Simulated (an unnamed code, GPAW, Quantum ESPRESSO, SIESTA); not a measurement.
**ZrO₂ (P4_2/nmc, 6 atoms in the cell) computed with different codes at matched settings**

Self-consistent single point.

```xyz
6
Lattice="3.5634 0.0000 0.0000 0.0000 3.5634 0.0000 0.0000 0.0000 5.1719" Properties=species:S:1:pos:R:3 pbc="T T T"
Zr     0.0000     0.0000     0.0000
Zr     1.7817     1.7817     2.5859
O      0.0000     1.7817     1.5607
O      0.0000     1.7817     4.1466
O      1.7817     0.0000     1.0252
O      1.7817     0.0000     3.6111
```

Shared settings, as the unnamed code writes them: kpoints.mp_grid.grid = 9 9 7; scf.occupations.method = fixed. Potentials and cutoffs stand in the table.

```tsv
code	model	pressure (GPa)	largest force (eV/Å)	gap on the mesh (eV)	cutoff
Quantum ESPRESSO	PBEsol, GBRV 1.5 ultrasoft (PBESOL) pseudopotentials	4.34	0.141	4.086	40 Ry
SIESTA	GGA PBEsol, numerical atomic orbitals DZP, PseudoDojo PBEsol standard norm-conserving potentials (rewritten from UPF to PSML)	6.30	0.495	3.856	grid 400 Ry
GPAW	PBEsol, GPAW PAW datasets PBEsol (made by gpaw-setup)	–	0.081	4.068	900 eV
unnamed code	PBEsol, default PAW files made with PBE	3.39	0.139	4.079	default
```

A dash marks a value that a program does not give, or that is left out as unsure.

Gaps are read on the mesh.

The spread over the programs that give each value: pressure within 2.91 GPa; largest force within 0.414 eV/Å; gap on the mesh within 0.230 eV.

SIESTA uses small atom-centred bases, whose incompleteness enters pressures, forces and empty levels differently from a plane-wave cutoff. The unnamed code's pressure is given at a fixed set of plane waves, as the other plane-wave codes print theirs; with its correction for the finite basis it is 4.21 GPa (the shift of 0.82 GPa shows how far the cutoff is from converged). The pressure of GPAW is left out: its cutoff lies under the one at which its stress was checked. In the pressure, SIESTA (by 2.44) lies more than 1 GPa from the median of the plane-wave programs. In the gap, SIESTA (by 0.223) lies more than 0.12 eV from the median of the plane-wave programs. In the force vectors, SIESTA (by 0.356) lies more than 0.08 eV/Å from the median of the plane-wave programs.

The starting cell comes from a database of computed structures (which also holds hypothetical and non-ambient phases and stackings), without a prior relaxation at this level. Its lattice was rescaled by a random factor within 2.5 % of one.

Keys are those of the unnamed code.
